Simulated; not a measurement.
Band offsets of GaAs less AlAs at a (110) junction, both in the zinc blende type on the lattice of InP, plain interfaces, from a 7/7 superlattice relaxed at PBE. Every level ran on that geometry; hybrids on coarser meshes.

Levels used, each named beside its values: PBE (plane waves to 420 eV, PAW); HSE06 (plane waves to 420 eV, PAW); HSE06 with spin-orbit coupling (plane waves to 420 eV, PAW). Geometries and values that name no level are of the first. Values not marked SOC have no spin–orbit coupling; PBE gaps are too small against experiment. Its k-point mesh 7×5×1, Fermi–Dirac width 0.01 eV. HSE06 ran on meshes of its own (5×4×5, 4×3×1, 4×3×4); its edges and gaps are taken over the mesh and over extra points off it, mostly where PBE has its edges.

```tsv
level	valence offset (eV)	conduction offset (eV)	alignment
HSE06	+0.41	-1.07	type I
HSE06+SOC	+0.42	-1.06	type I
```

Q: Why is there no PBE row?

A: PBE closes the gap, or all but closes it, in a layer or in the superlattice, so band counts don't tell its edges and its line-up can't be trusted.
